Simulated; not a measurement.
The starting structures come from a database of crystals and need not be the phases stable at ambient conditions.

## Evanescent states of Hg₃(SF)₂ (I2_13, 14 atoms a cell, 19.6 Å³ an atom) along the normal of (110)

Level of theory: r2SCAN (plane waves, PAW).

The gap is the functional's own. No spin-orbit coupling. Mid-gap values are those at the computed energy nearest the middle.

Energies count from the valence-band top; κ is the least over a 6×6 mesh across the current.

| E (eV) | κ (1/Å) | where |
|---|---|---|
| 0.06 | 0.148 | off Γ |
| 0.18 | 0.220 | off Γ |
| 0.30 | 0.261 | off Γ |
| 0.42 | 0.289 | Γ |
| 0.54 | 0.297 | Γ |
| 0.66 | 0.302 | Γ |
| 0.78 | 0.305 | Γ |
| 0.90 | 0.307 | Γ |
| 1.02 | 0.298 | Γ |
| 1.14 | 0.278 | Γ |
| 1.26 | 0.264 | Γ |
| 1.38 | 0.251 | Γ |
| 1.50 | 0.238 | Γ |
| 1.62 | 0.223 | Γ |
| 1.74 | 0.207 | Γ |
| 1.86 | 0.188 | Γ |
| 1.98 | 0.165 | Γ |
| 2.10 | 0.136 | Γ |
| 2.22 | 0.097 | Γ |

Q: How thick must the barrier be to attenuate the transmission by 10^8 when the electrodes' Fermi level lies at 0.06 eV, and what attenuation does that film give at 0.18 eV?

A: d = 8 ln 10 / (2 × 0.148) = 62.2 Å. At 0.18 eV it gives 8 × 0.220/0.148 = 11.9 decades.
